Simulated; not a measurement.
## SnO: biaxial strain +1.07 %, plane normal [001], relaxed out of plane

Consider SnO in the litharge type structure (space group P4/nmm, No. 129; a = 3.7927 Å, c = 4.7644 Å; layered, stacked along the Cartesian z axis). Axes: x, y, z lie along a, b, c of the conventional cell.

One thing is altered: biaxial strain +1.07 %, plane normal [001], relaxed out of plane (Cartesian); in-plane vectors clamped, the third vector and the atoms free.

Calculations: r2SCAN+rVV10 (plane waves to 500 eV, PAW, no spin-orbit coupling), earlier PAW set. Γ-centred 9×9×7 mesh, Fermi–Dirac width 0.05 eV.

| quantity | base | changed | shift |
|---|---|---|---|
| space group | P4/nmm (No. 129) | P4/nmm (No. 129) | – |
| shortest interatomic distance | 2.216 Å | 2.226 Å | +0.010 Å |
| pressure (mean of the normal stresses, compression positive) | 0.0 GPa | -1.3 GPa | -1.3 GPa |
| band gap (changed cell: indirect, from near Γ to M) | zero | 0.20 eV | – |
| out-of-plane strain (rough) | – | -0.75 % | – |
| mean in-plane stress (compression positive) (rough) | – | -2.0 GPa | – |

Without a gap, meshes like the base's 9×9×7 leave anisotropic stresses uncertain by several tenths of a GPa, and small strain energies with them. Whether these cells are dynamically stable was not tested. The final runs are not spin-polarised. A zero or small gap of SnO can be the functional's error rather than a property of the material.

The program is a first-principles code.
